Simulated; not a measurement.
# Rb$_{2}$LiAsF$_{6}$ (space group Fm-3m, No. 225; a cell from a computed database, its experimental status unchecked)

```xyz
10
Lattice="0.0000 4.1779 4.1779 4.1779 0.0000 4.1779 4.1779 4.1779 0.0000" Properties=species:S:1:pos:R:3 pbc="T T T"
Rb     2.0890     2.0890     2.0890
Rb     6.2669     6.2669     6.2669
Li     4.1779     4.1779     4.1779
As     0.0000     0.0000     0.0000
F      4.1779     4.1779     2.0626
F      4.1779     4.1779     6.2933
F      2.0626     4.1779     4.1779
F      6.2933     4.1779     4.1779
F      4.1779     2.0626     4.1779
F      4.1779     6.2933     4.1779
```

Level of theory: PBEsol (PAW; 420 eV plane waves; no spin-orbit coupling). Γ-centred 7×7×7 mesh, Fermi–Dirac width 0.05 eV.

Volume per atom: 14.59 Å³
Density: 4.18 g/cm³
Band gap: 4.54 eV, indirect, X → a point near Γ
Lowest conduction-band minima above the VBM: a mesh point along ⟨111⟩ near Γ, 4.54 eV (Γ itself is almost level with it)
Total energy: -1626.144 eV/atom (σ→0; compares only within this code and set-up)

Whether these cells are dynamically stable was not tested.
